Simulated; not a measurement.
## SnSe under a change: Se on a Sn site (antisite)

Take a 16-atom supercell of SnSe in the GeS type structure (space group Pnma, No. 62; a = 11.534 Å, b = 4.121 Å, c = 4.578 Å; layered, stacked along the Cartesian x axis) at its relaxed geometry as the base.

Modification: a neutral Se on a Sn site (antisite), atoms relaxed at fixed cell, starting from a slightly rattled geometry.

The values are results of plane-wave PAW DFT at the r2SCAN+rVV10 level (unnamed code 500 eV), scalar-relativistic without spin-orbit coupling, earlier PAW set, not measurements. Settings: 2×4×4 k-points, 0.01 eV Fermi–Dirac smearing.

```tsv
quantity	base	changed	shift
pressure	0.0 GPa	-0.4 GPa	-0.48 GPa
largest displacement of a host atom from its site in the perfect cell	–	0.28 Å	–
shift of the substituted atom off its lattice site	–	0.43 Å	–
```

Pristine SnSe is non-magnetic and was run without spin; other spin states of the defect cell, a non-magnetic one among them, were not ruled out. In so small a cell the defect repeats every few ångströms: this is an ordered compound, not a dilute defect. The mesh was chosen for an insulator and is coarse for the gapless case. The moment of 0.5 μB seeded on the antisite Se was not kept there. The defect cell is spin-polarised and ends with 0.4 μB, a fractional moment that hangs on the mesh and smearing.
